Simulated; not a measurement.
# PBE-D3(BJ) against r2SCAN+rVV10: Bi2Te3, 4 layers

Start from Bi2Te3 in the Bi2Te3 type structure (space group R-3m, No. 166; a = 4.3871 Å, c = 30.2858 Å (hexagonal axes)).

(Cell as relaxed with PBE-D3(BJ).)

Levels (PAW): PBE-D3(BJ) (420 eV, no spin-orbit coupling); r2SCAN+rVV10 (500 eV, no spin-orbit coupling).

Each level relaxes its own structure.

```json
[
 {"base": "volume per atom", "PBE-D3(BJ)": "33.65 Å³", "r2SCAN+rVV10": "34.99 Å³"},
 {"base": "lattice parameter a", "PBE-D3(BJ)": "4.387 Å", "r2SCAN+rVV10": "4.395 Å"},
 {"base": "band gap", "PBE-D3(BJ)": "0.26 eV", "r2SCAN+rVV10": "0.68 eV"}
]
```

It is then changed as follows: a free-standing slab of 4 layers (20 atoms, 5 a layer) is cut normal to the stacking axis, with 15 Å of vacuum and the in-plane cell relaxed.

```csv
quantity,PBE-D3(BJ),r2SCAN+rVV10
thickness between the outermost nuclei,37.85 Å,38.92 Å
in-plane lattice parameter a,4.379 Å,4.389 Å
shift of the gap caused by the change,+0.13 eV,+0.07 eV
```

PBE-D3(BJ)'s thickness between the outermost nuclei lies 1.060 Å below r2SCAN+rVV10's; PBE-D3(BJ)'s in-plane lattice parameter a lies 0.010 Å below r2SCAN+rVV10's. The gap widens at both levels, and more with PBE-D3(BJ). Neither level is exact; r2SCAN+rVV10 is the comparison here, not a measurement.

Spin-orbit coupling, left out of these runs, inverts the band edges of Bi2Te3 at Γ and gives its surfaces conducting states inside the bulk gap. The gaps and their shifts here therefore compare the two functionals only and don't describe the real crystal or slab. Stability against distortions was not tested. Bi2Te3 is a narrow-gap semiconductor in reality too.
